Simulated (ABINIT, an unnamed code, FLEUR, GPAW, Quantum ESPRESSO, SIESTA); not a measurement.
## One structure in several programs: MoSi₂ (I4/mmm, 3 atoms in the cell)

Self-consistent single point.

```
CELL_PARAMETERS angstrom
     -1.57900     1.57900     3.86142
      1.57900    -1.57900     3.86142
      1.57900     1.57900    -3.86142
ATOMIC_POSITIONS crystal
  Si 0.66500 0.66500 0.00000
  Si 0.33500 0.33500 0.00000
  Mo 0.00000 0.00000 0.00000
```

All programs got the same cell, k-point mesh and kind of occupations (in the unnamed code's words: kpoints.mp_grid.grid = 15 15 15; scf.occupations.method = fermi_dirac; scf.occupations.width = 0.05 eV); potentials, basis and cutoffs are each program's usual ones.

```csv
code,model,pressure (GPa),largest force (eV/Å),k-points,cutoff
ABINIT,"PBE, norm-conserving pseudopotentials (PseudoDojo nc-sr-05 PBE standard)",13.29,0.126,288,40 Ha
unnamed code,"PBE, default PAW files",13.17,0.122,288,420 eV
FLEUR,"PBE, all-electron FLAPW (FLEUR), scalar-relativistic valence",–,0.117,288,Kmax 3.5 1/bohr
SIESTA,"GGA PBE, numerical atomic orbitals DZP, PseudoDojo PBE standard norm-conserving potentials (rewritten from UPF to PSML)",14.21,0.159,1688,grid 400 Ry
Quantum ESPRESSO,"PBE, GBRV 1.5 ultrasoft (PBE) pseudopotentials",12.91,0.122,288,40 Ry
GPAW,"PBE, GPAW PAW datasets PBE (gpaw-data 1.0.1)",13.93,0.138,288,600 eV
```

A dash marks a value that a program does not give, or that is left out as unsure.

The spread over the programs that give each value: pressure within 1.30 GPa; largest force within 0.042 eV/Å.

The starting cell has typed, rounded lattice constants, without a prior relaxation at this level. Its lattice was rescaled by a random factor within 2.5 % of one. On the unnamed code's run: Spin polarisation is off. In the base run, with a pressure of about 13 GPa the cell is away from its equilibrium volume at this level.

Task: Why do the programs differ, and what cannot be compared?

Result: Differences of this kind can come from the potentials, where these differ, and from what each basis and cutoff leave unconverged. The zero of total energies and Fermi levels follows the potentials and each program's conventions, so they are not compared here. SIESTA uses small atom-centred bases, whose incompleteness enters pressures, forces and empty levels differently from a plane-wave cutoff. FLEUR treats all electrons, but the usual bases taken here (sphere radii, linearisation, local orbitals, empty states) were not tested for convergence, so the values are no reference for the others. The unnamed code's pressure is given at a fixed set of plane waves, as the other plane-wave codes print theirs; with its correction for the finite basis it is 13.22 GPa. The programs reduce the same mesh by symmetry to different extents, which changes the work and not the result.

The unnamed code is an electronic-structure program.

Keys are those of the unnamed code.
